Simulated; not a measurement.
Step by step: energy of one form of BN over another

Subject: the energy of one form of BN over another. The value is E(A) − E(B), in meV per atom.

A: BN (rock salt, Fm-3m), 2 atoms in the cell; this is a structure built by hand that this text hasn't matched to a measured one.
```xyz
2
Lattice="0.0000 1.7517 1.7517 1.7517 0.0000 1.7517 1.7517 1.7517 0.0000" Properties=species:S:1:pos:R:3 pbc="T T T"
B      0.0000     0.0000     0.0000
N      1.7517     1.7517     1.7517
```

B: BN (zinc blende, F-43m), 2 atoms in the cell. Conventional cell: a = b = c = 3.6245 Å, α = β = γ = 90.00°.

Method: PAW, neutral cells at 0 K with nuclei at rest, on structures from PBE. The program runs with its default PAW set. A dispersion term (D3(BJ), or D4 for r2SCAN) was computed beside these levels and is taken off wherever the name lacks it. No phonons were computed, so the higher form may be unstable once its symmetry is let go.

Total energies of the cells in eV, at zero smearing width. They compare only within one column; the weights balance every element.

```json
[
 {"cell": "A: BN (rock salt)", "atoms": "2", "weight": "+1", "PBE": "-538.77111"},
 {"cell": "B: BN (zinc blende)", "atoms": "2", "weight": "−1", "PBE": "-542.27587"}
]
```

PBE: (-538.77111) − (-542.27587) = 3.505 eV; dividing by 2 atoms gives 1752 meV/atom.

What follows from the PBE value: Against the thermal energy at 300 K, k_BT = 25.9 meV, the difference of 1752.4 meV per atom is 68 k_BT. To turn the order at 1000 K, where k_BT = 86.2 meV, the higher one would need 20 k_B per atom more entropy.
